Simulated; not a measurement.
## CsPbBr3: response to strain

Consider CsPbBr$_{3}$ in the cubic perovskite structure (space group Pm-3m, No. 221; a = 6.0028 Å). Axes: x, y, z lie along the cube axes.

Strains are applied to the cell and any free atomic positions relax; under biaxial strain the out-of-plane vector relaxes too; under stress the whole cell relaxes.

Calculations: DFT with PBE, PAW potentials and a 420 eV plane-wave cutoff, no spin-orbit coupling.

Notes on the quantities. pressure: mean of the normal stresses, compression positive.

| change | gap character | band gap | pressure | volume per atom | space group |
|---|---|---|---|---|---|
| base | – | 1.78 eV | 0.00 GPa | 43.26 Å³ | Pm-3m (No. 221) |
| biaxial strain +2.31 %, plane normal [111], relaxed out of plane | direct at T | ___ | -0.30 GPa | 43.98 Å³ | R-3m (No. 166) |
| uniaxial strain ε_yy = −1.07 % | direct at A | 1.72 eV | ___ | 42.80 Å³ | P4/mmm (No. 123) |
| uniaxial strain ε_zz = +5.95 % | direct at A | 1.73 eV | ___ | 45.83 Å³ | P4/mmm (No. 123) |
| tensor shear ε_xy = +1.85 % | direct at T | 1.73 eV | 0.00 GPa | 43.25 Å³ | Cmmm (No. 65) |
| uniaxial stress, 1 GPa tension along x | direct at A | 1.72 eV | – | 44.19 Å³ | P4/mmm (No. 123) |
| tensor shear ε_xy = +1.06 % | direct at T | ___ | 0.00 GPa | 43.26 Å³ | Cmmm (No. 65) |
| tensor shear ε_yz = −2.76 % | direct at T | 1.71 eV | 0.01 GPa | 43.23 Å³ | Cmmm (No. 65) |

Problem. Some entries are withheld; estimate them.

Solution. 
- biaxial strain +2.31 %, plane normal [111], relaxed out of plane, band gap: 1.74 eV
- uniaxial strain ε_yy = −1.07 %, pressure: 0.21 GPa
- uniaxial strain ε_zz = +5.95 %, pressure: -0.82 GPa
- tensor shear ε_xy = +1.06 %, band gap: 1.75 eV

With Pb present, leaving out spin-orbit coupling can change the band edges. Stability under load was not tested beyond the relaxation. Many cubic perovskites are stable only at high temperature; tilts and polar distortions were not tested. This is not the structure that CsPbBr3 has at room temperature and ambient pressure. k-point labels follow each cell's own Brillouin zone.
